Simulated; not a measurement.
The reference is TaN in the rock salt structure (space group Fm-3m, No. 225; a = 4.416 Å; relaxed with 0.1 eV smearing). Axes: x, y, z lie along the cube axes.

Structures relaxed with the program, PBE, PAW, cutoff 420 eV, no spin-orbit coupling, earlier PAW set.

Base:

Simulated powder pattern, Cu Kα1, λ = 1.54056 Å (kinematic, ideal powder, no thermal factors, no anomalous dispersion; the 14 strongest lines at most, above 2 %, up to 2θ = 90°):

| 2θ (°) | I/Imax (%) | hkl |
|---|---|---|
| 35.17 | 100 | (111) |
| 40.83 | 67 | (200) |
| 59.12 | 45 | (220) |
| 70.68 | 44 | (311) |
| 74.34 | 15 | (222) |
| 88.48 | 7.7 | (400) |

Perturbation: the symmetric strain tensor [0.0045 -0.0033 -0.0020; -0.0033 -0.0019 0.0089; -0.0020 0.0089 -0.0174]; the atoms relax in the strained cell.

Problem. Predict the new powder pattern.

Solution. 
Simulated powder pattern, Cu Kα1, λ = 1.54056 Å (kinematic, ideal powder, no thermal factors, no anomalous dispersion; the 14 strongest lines at most, above 2 %, up to 2θ = 90°):

| 2θ (°) | I/Imax (%) | hkl |
|---|---|---|
| 35.01 | 100 | (-1 1 1) |
| 35.26 | 98 | (111) |
| 35.55 | 96 | (1 -1 1) |
| 35.60 | 96 | (1 1 -1) |
| 40.64 | 90 | (200) |
| 40.92 | 88 | (020) |
| 41.59 | 84 | (002) |
| 58.83 | 30 | (2 -2 0) |
| 59.17 | 30 | (022) |
| 59.25 | 30 | (220) |
| 59.43 | 29 | (2 0 -2) |
| 59.68 | 29 | (202) |
| 60.36 | 28 | (0 2 -2) |
| 70.62 | 29 | (3 -1 1) |

The indices refer to the base's conventional cell; one index is shown for lines that coincide. The space group is now P-1 (No. 2).

No phonon test of stability was made. The final runs are not spin-polarised. This is not the structure that TaN has at room temperature and ambient pressure.
